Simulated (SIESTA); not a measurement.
## A self-consistent single point of Li2S (Fm-3m, 3 atoms in the cell) with SIESTA

Method: GGA PBE, numerical atomic orbitals DZP, PseudoDojo PBE standard norm-conserving potentials (rewritten from UPF to PSML) in SIESTA.

This input was run:

```
# files in the folder: Li.psml S.psml (PseudoDojo PBE standard)
SystemName  Li2S
SystemLabel li2s

NumberOfAtoms                3
NumberOfSpecies              2
%block ChemicalSpeciesLabel
  1 3 Li
  2 16 S
%endblock ChemicalSpeciesLabel
LatticeConstant              1.0 Bohr
%block LatticeVectors
     0.000000000    5.357694817    5.357694817
     5.357694817    0.000000000    5.357694817
     5.357694817    5.357694817    0.000000000
%endblock LatticeVectors
AtomicCoordinatesFormat      Ang
%block AtomicCoordinatesAndAtomicSpecies
     4.252755000    4.252755000    4.252755000  1
     1.417585000    1.417585000    1.417585000  1
     0.000000000    0.000000000    0.000000000  2
%endblock AtomicCoordinatesAndAtomicSpecies

XC.functional                GGA
XC.authors                   PBE
PAO.BasisSize                DZP
PAO.EnergyShift              0.01 Ry
PAO.Polarization.NonPerturbative true
MeshCutoff                   300 Ry
%block kgrid.MonkhorstPack
    7   0   0  0.0
    0   7   0  0.0
    0   0   7  0.0
%endblock kgrid.MonkhorstPack
OccupationFunction           FD
ElectronicTemperature        20.0 meV

MaxSCFIterations             150
SCF.Mixer.Method             Pulay
SCF.Mixer.Weight             0.1
SCF.Mixer.History            8
SCF.DM.Tolerance             1.0E-05
Diag.ParallelOverK           true
WriteForces                  true
Charge.Mulliken              end
```

Log, with long lists cut:

```
reinit: Reading from file input.fdf

reinit: System Name: Li2S
reinit: System Label: li2s

coor:   Atomic-coordinates input format  =     Cartesian coordinates
coor:                                          (in Angstroms)

siesta: Atomic coordinates (Bohr) and species
siesta:      8.03654   8.03654   8.03654  1        1
siesta:      2.67885   2.67885   2.67885  1        2
siesta:      0.00000   0.00000   0.00000  2        3

siesta: System type = bulk

initatomlists: Number of atoms, orbitals, and projectors:      3    25    34

siesta: ******************** Simulation parameters ****************************
redata: Spin configuration                          = none
redata: Time-Reversal Symmetry                      = T
redata: Number of Atomic Species                    =        2
redata: Mesh Cutoff                                 =   300.0000 Ry
redata: Net charge of the system                    =     0.0000 |e|
redata: Min. number of SCF Iter                     =        0
redata: Max. number of SCF Iter                     =      150
redata: SCF convergence failure will abort job
redata: SCF mix quantity                            = Hamiltonian
redata: Mix DM or H after convergence               =   F
redata: Recompute H after scf cycle                 =   F
redata: Mix DM in first SCF step                    =   T
redata: No kicks to SCF
redata: DM Mixing Weight for Kicks                  =     0.5000
redata: Require Harris convergence for SCF          =   F
redata: Harris energy tolerance for SCF             =     0.000100 eV
redata: Require DM convergence for SCF              =   T
redata: DM tolerance for SCF                        =     0.000010
redata: Require EDM convergence for SCF             =   F
redata: EDM tolerance for SCF                       =     0.001000 eV
redata: Require H convergence for SCF               =   T
redata: Hamiltonian tolerance for SCF               =     0.001000 eV
redata: Require (free) Energy convergence for SCF   =   F
redata: (free) Energy tolerance for SCF             =     0.000100 eV
redata: Using DFT-D3 dispersion                     =   F
redata: Using Saved Data (generic)                  =   F
redata: Method of Calculation                       = Diagonalization
redata: Electronic Temperature                      =   232.0904 K
redata: Number of TDED substeps                     =        3
redata: Dynamics option                             = Single-point calculation
redata: Save all siesta data in one NC              =   F
redata: ***********************************************************************

%block SCF.Mixers
  Pulay
%endblock SCF.Mixers

%block SCF.Mixer.Pulay
  # Mixing method
  method pulay
  variant stable

  # Mixing options
  weight 0.1000
  weight.linear 0.1000
  history 8
%endblock SCF.Mixer.Pulay

DM_history_depth set to one: no extrapolation allowed by default for geometry relaxation
Size of DM history Fstack: 1
Total number of electrons:    12.000000
Total ionic charge:    12.000000

* ProcessorY, Blocksize:    1  26

* Orbital distribution balance (max,min):    25    25

 Kpoints in:          196 . Kpoints trimmed:          172

siesta: k-grid: Number of k-points = 172
siesta: k-points from Monkhorst-Pack grid
siesta: k-cutoff (effective) =    14.033 Ang
siesta: k-point supercell and displacements
siesta: k-grid:     7     0     0      0.000
siesta: k-grid:     0     7     0      0.000
siesta: k-grid:     0     0     7      0.000

diag: Algorithm                                     = D&C
diag: Parallel over k                               =   F
diag: Use parallel 2D distribution                  =   F
diag: Parallel block-size                           = 26
diag: Parallel distribution                         =     1 x     1
diag: Used triangular part                          = Lower
diag: Absolute tolerance                            =  0.100E-15
diag: Orthogonalization factor                      =  0.100E-05
diag: Memory factor                                 =  1.0000

superc: Internal auxiliary supercell:     7 x     7 x     7  =     343
superc: Number of atoms, orbitals, and projectors:   1029   8575  11662

                        Single-point calculation

superc: Internal auxiliary supercell:     7 x     7 x     7  =     343
superc: Number of atoms, orbitals, and projectors:   1029   8575  11662

outcell: Unit cell vectors (Ang):
        0.000000    2.835170    2.835170
        2.835170    0.000000    2.835170
        2.835170    2.835170    0.000000

outcell: Cell vector modules (Ang)   :    4.009536    4.009536    4.009536
outcell: Cell angles (23,13,12) (deg):     60.0000     60.0000     60.0000
outcell: Cell volume (Ang**3)        :     45.5793
new_DM -- step:     1
Initializing Density Matrix...

Attempting to read DM from file... Failed...
DM filled with atomic data:

InitMesh: MESH = 36 x 36 x 36 = 46656
InitMesh: Mesh cutoff (required, used) =   300.000   334.203 Ry

stepf: Fermi-Dirac step function

        iscf     Eharris(eV)        E_KS(eV)     FreeEng(eV)     dDmax    Ef(eV) dHmax(eV)
   scf:    1     -691.168208     -694.935605     -694.935605  0.774691 -6.514197  0.690419
   scf:    2     -694.946723     -694.941335     -694.941335  0.005733 -6.551809  0.556011
   scf:    3     -694.953915     -694.950929     -694.950929  0.027192 -6.728861  0.075839
   scf:    4     -694.951758     -694.951435     -694.951435  0.013265 -6.797386  0.021494
   scf:    5     -694.951390     -694.951421     -694.951421  0.001109 -6.786158  0.014633
   scf:    6     -694.951450     -694.951440     -694.951440  0.001906 -6.780162  0.000580
   scf:    7     -694.951440     -694.951440     -694.951440  0.000011 -6.780086  0.000369
mix: Pulay -- inversion failed, > SVD [rank/size] 3 / 6
   scf:    8     -694.951440     -694.951440     -694.951440  0.000093 -6.780395  0.000079
mix: Pulay -- inversion failed, > SVD [rank/size] 3 / 7
   scf:    9     -694.951440     -694.951440     -694.951440  0.000008 -6.780396  0.000072

SCF Convergence by DM+H criterion
max |DM_out - DM_in|         :     0.0000082320
max |H_out - H_in|      (eV) :     0.0000718316
SCF cycle converged after 9 iterations

Using DM_out to compute the final energy and forces

siesta: E_KS(eV) =             -694.9514

siesta: E_KS - E_eggbox =      -694.9514

siesta: Atomic forces (eV/Ang):
     1   -0.000509   -0.000509   -0.000509
     2    0.000509    0.000509    0.000509
     3   -0.000000   -0.000000   -0.000000
   Tot    0.000000    0.000000    0.000000
   Max    0.000509
   Res    0.000415    sqrt( Sum f_i^2 / 3N )
   Max    0.000509    constrained

Stress tensor Voigt[x,y,z,yz,xz,xy] (kbar):      -14.35      -14.35      -14.35       -0.35       -0.35       -0.35
(Free)E + p*V (eV/cell)     -694.5432
Target enthalpy (eV/cell)     -694.9514

siesta: Program's energy decomposition (eV):
siesta: Ebs     =      -307.408707
siesta: Eions   =       899.364791
siesta: Ena     =       198.456060
siesta: Ekin    =       391.651040
siesta: Enl     =      -209.774286
siesta: Eso     =         0.000000
siesta: Edftu   =         0.000000
siesta: DEna    =         3.288765
siesta: DUscf   =         0.145587
siesta: DUext   =         0.000000
siesta: Ex      =      -166.751356
siesta: Ec      =       -12.602458
siesta: Exc     =      -179.353814
siesta: Eharris =      -694.951440
siesta: Etot    =      -694.951440
siesta: FreeEng =      -694.951440

siesta: Stress tensor (static) (eV/Ang**3):
siesta:    -0.008957   -0.000216   -0.000216
siesta:    -0.000216   -0.008957   -0.000216
siesta:    -0.000216   -0.000216   -0.008957

siesta: Cell volume =         45.579264 Ang**3

siesta: Pressure (static):
siesta:                Solid            Molecule  Units
siesta:           0.00009755          0.00009790  Ry/Bohr**3
siesta:           0.00895704          0.00898867  eV/Ang**3
siesta:          14.35075474         14.40143452  kBar

mulliken: Atomic and Orbital Populations:

Species: Li
Atom  Qatom  Qorb
               1s      2s      2s      2py     2pz     2px
   1  2.811   2.002   0.008   0.069   0.244   0.244   0.244
   2  2.811   2.002   0.008   0.069   0.244   0.244   0.244

Species: S
Atom  Qatom  Qorb
               3s      3s      3py     3pz     3px     3py     3pz     3px
               3dxy    3dyz    3dz2    3dxz    3dx2-y2
   3  6.378   1.538   0.121   1.595   1.595   1.595  -0.032  -0.032  -0.032
              0.005   0.005   0.007   0.005   0.007

mulliken: Qtot =       12.000

Mulliken Atomic Populations:
Atom #   charge [q] valence [e]  Species
     1     0.189239    2.810761  Li
     2     0.189239    2.810761  Li
     3    -0.378478    6.378478  S
 Total    -0.000000
```

The run converged in 9 iterations.

The starting cell comes from a database of computed structures (which also holds hypothetical and non-ambient phases and stackings), without a prior relaxation at this level. Values carry the incompleteness of an atom-centred basis.
